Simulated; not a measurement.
Al₂O₃ under load (space group R-3c), the program with PBEsol, rigid bands. Condition of this run: hydrostatic pressure -2 GPa (the target of the relaxation). Band gap 5.93 eV, N_c = 5.93e18 cm⁻³ and N_v = 6.13e20 cm⁻³ at 300 K, conductivity masses along z (a = (2.39, 1.38, 4.35) Å; b = (-2.39, 1.38, 4.35) Å; c = (0.00, -2.76, 4.35) Å) of 0.402 mₑ (electrons) and 2.68 mₑ (holes). Take k_BT = 0.02585 eV.

Problem. What thermal injection velocity √(2k_BT/πm) limits a ballistic channel along the direction named?

Solution. 8.49e6 cm/s for electrons and 3.29e6 cm/s for holes, a ratio of √(m_h/m_e) = 2.58, for dilute carriers.

Problem. Find the intrinsic carrier density and the intrinsic Fermi level.

Solution. n_i = √(N_c N_v) exp(−E_g/2k_BT) = 6.03e19 × exp(−114.69) = 9.3e-31 cm⁻³. The level lies (k_BT/2) ln(N_v/N_c) = 60 meV from mid-gap (positive towards the conduction band). Each 0.1 eV added to the gap lowers n_i by a factor of 6.9.

Problem. A film of it is 2 nm thick, with its normal along the direction named. Estimate the confinement energies in an infinite well.

Solution. ħ²π²/(2m t²) = 0.376 eV·nm²/(m/mₑ × t²) gives 234 meV for electrons and 35.1 meV for holes, so the gap would widen to about 6.20 eV. Finite barriers and nonparabolic bands lower this, and with several valleys or bands the heaviest mass along the normal sets the lowest level, not this average.

Rigid bands with the computed gap; masses take one relaxation time for all states. Spin-orbit coupling is left out; where it splits the top of the valence band, N_v and the p-type Seebeck coefficient come out somewhat high without it.
